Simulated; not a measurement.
**A computed series for LiFeAs: alloy series**

The parent structure is LiFeAs (space group P4/nmm, No. 129; a = 3.728 Å, c = 6.055 Å; weakly ferromagnetic in this run, about 0.3 μB per Fe (sensitive to the mesh)).

The other end (x = 1) is LiFeSe (space group P4/nmm, No. 129; non-magnetic; a hypothetical phase, not in the database extracts checked): 13.92 Å³/atom, gap zero; this end may not be an ambient phase.

Se replaces a fraction x of As; each row is one arrangement (x, atoms in the cell, starting space group or random), fully relaxed.

Calculations: PBEsol (PAW, spin-orbit coupling left out).

Notes on the quantities. mixing energy: to 0.01 eV only: unlike meshes or grids; against an end that may be hypothetical; deviation of the volume from the linear: Vegard-type) interpolation.

```tsv
case	mixing energy	deviation of the volume from the linear	shortest interatomic distance
base	–	–	2.308 Å
x(Se) = 0.25, 12 atoms, P4mm	-0.01 eV/atom	+0.3 %	2.287 Å
x(Se) = 0.5, 12 atoms, Imma	-0.02 eV/atom	+0.3 %	2.295 Å
x(Se) = 0.75, 12 atoms, P4mm	-0.01 eV/atom	___	___
```

**Question.** Some entries are withheld; estimate them.

**Answer.** 
- x(Se) = 0.75, 12 atoms, P4mm, deviation of the volume from the linear: +0.1 %
- x(Se) = 0.75, 12 atoms, P4mm, shortest interatomic distance: 2.302 Å

The magnetic state is the one reached from the starting moments; the real material's order can differ, and small cells can't hold many antiferromagnetic ones. These are small ordered cells, not random alloys; other orderings at the same x differ. No phonon test of stability was made. The base's seeded moments shrank to about 0.3 μB per Fe; LiFeSe and the mixed cells were finished without spin. Spin-polarised in the final run: base; the other runs are not. An odd electron count without spin: Li4Fe4As3Se and Li4Fe4AsSe3.
